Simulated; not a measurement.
The starting structures come from a database of crystals and need not be the phases stable at ambient conditions.

 Where the default PAW files enter, the runs use the earlier of the program's two default sets.

Evanescent states of Mg2H6Os (Fm-3m, not sure to be the ambient phase, 9 atoms a cell, 8.1 Å³ an atom) along the normal of (111)

Level of theory: r2SCAN (plane waves, PAW).

The gap is the functional's own, uncorrected, and κ follows it; spin-orbit coupling is left out.

Energies count from the valence-band top; κ is the least over a 12×12 mesh across the current.

```
E (eV)  κ (1/Å)  where
------  -------  -----
0.09      0.269  off Γ
0.27      0.380  off Γ
0.45      0.404  off Γ
0.63      0.416      Γ
0.81      0.412      Γ
0.99          …      Γ
1.17          …      Γ
1.35          …      Γ
1.53          …      Γ
1.71          …      Γ
1.89          …      Γ
2.07      0.404      Γ
2.25          …      Γ
2.43          …      Γ
2.61          …      Γ
2.79          …  off Γ
2.97      0.351  off Γ
3.15      0.320  off Γ
3.33      0.282  off Γ
3.51      0.232  off Γ
3.69      0.155  off Γ
```

Complete the blanks.


- 0.99, κ (1/Å): 0.410
- 1.17, κ (1/Å): 0.408
- 1.35, κ (1/Å): 0.408
- 1.53, κ (1/Å): 0.407
- 1.71, κ (1/Å): 0.406
- 1.89, κ (1/Å): 0.405
- 2.25, κ (1/Å): 0.402
- 2.43, κ (1/Å): 0.400
- 2.61, κ (1/Å): 0.397
- 2.79, κ (1/Å): 0.379
